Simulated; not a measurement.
Total energies of slabs of the (010) face of MnP-type NiSi (29.075 Å² a face), relaxed in the 1x1 cell at growing thickness on one mesh; they count from the potentials' own zero. For a series of one composition E(N) = N·e + 2γA once the faces are apart.

All values below come from PBE (plane waves to 420 eV, PAW).

```csv
slab,atoms N,E (eV)
12 atoms,12,-38852.740
20 atoms,20,-64758.709
28 atoms,28,-90664.896
36 atoms,36,-116571.065
44 atoms,44,?
60 atoms,60,-194289.497
76 atoms,76,-246101.799
```

Task: Fit a straight line y = a·x + b by least squares to the 6 complete rows (x: atoms N; y: E (eV)).

Result: the means are x̄ = 38.6666667 and ȳ = -125206.45100; Σ(x − x̄)² = 3029.3 and Σ(x − x̄)(y − ȳ) = -9809792.40, so a = -3238.26774 and b = ȳ − a·x̄ = 6.5682. The largest residual is 0.0953. The slope is the bulk energy an atom on this mesh, and γ = b/2A = 1.81 J/m² (1 eV/Å² = 16.02 J/m²); the thickest slab against a separate bulk run gives 1.83 J/m².

Task: What does the line predict for the withheld row, 44 atoms, and what did the calculation give?

Result: the line gives -142477.212; the calculation gave -142477.186, a miss of 0.026, of the size of the fitted rows' scatter and rounding.
